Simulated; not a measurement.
wurtzite CdS, (0001) cell, strained to CdS -1.0% (held in plane at the lattice of CdS strained by -1 %): strain -1.00 and -1.00 % in plane, +0.87 % along the normal after relaxing.

```
CELL_PARAMETERS angstrom
      4.15433     0.00000     0.00000
     -2.07716     3.59775     0.00000
      0.00000     0.00000     6.88840
ATOMIC_POSITIONS crystal
  Cd 0.33333 0.66667 0.00177
  S  0.33333 0.66667 0.37423
  Cd 0.66667 0.33333 0.50177
  S  0.66667 0.33333 0.87423
```

Values marked by level come from PBE (plane waves to 420 eV, PAW); r2SCAN (plane waves to 500 eV, PAW); PBE with spin-orbit coupling (plane waves to 420 eV, PAW); HSE06 (plane waves to 420 eV, PAW); HSE06 with spin-orbit coupling (plane waves to 420 eV, PAW). Geometries and values that name no level are of the first. Values not marked SOC have no spin–orbit coupling; PBE gaps are too small against experiment. Its k-point mesh 9×9×5, Fermi–Dirac width 0.01 eV. HSE06 ran on meshes of its own (6×6×3); its edges and gaps are taken over the mesh and over extra points off it, mostly where PBE has its edges.

All levels ran on one geometry.

```csv
level,mesh,gap (eV),valence edge over the mean potential (eV),conduction edge (eV)
PBE,9×9×5,1.10,1.01,2.11
r2SCAN,9×9×5,1.56,0.74,2.30
HSE06,6×6×3,(withheld),(withheld),(withheld)
PBE+SOC,9×9×5,1.09,1.03,2.11
HSE06+SOC,6×6×3,(withheld),(withheld),(withheld)
```

Problem. Some entries are withheld; supply them.

Solution. 
- HSE06, gap (eV): 2.11
- HSE06, valence edge over the mean potential (eV): 0.36
- HSE06, conduction edge (eV): 2.48
- HSE06+SOC, gap (eV): 2.09
- HSE06+SOC, valence edge over the mean potential (eV): 0.39
- HSE06+SOC, conduction edge (eV): 2.48
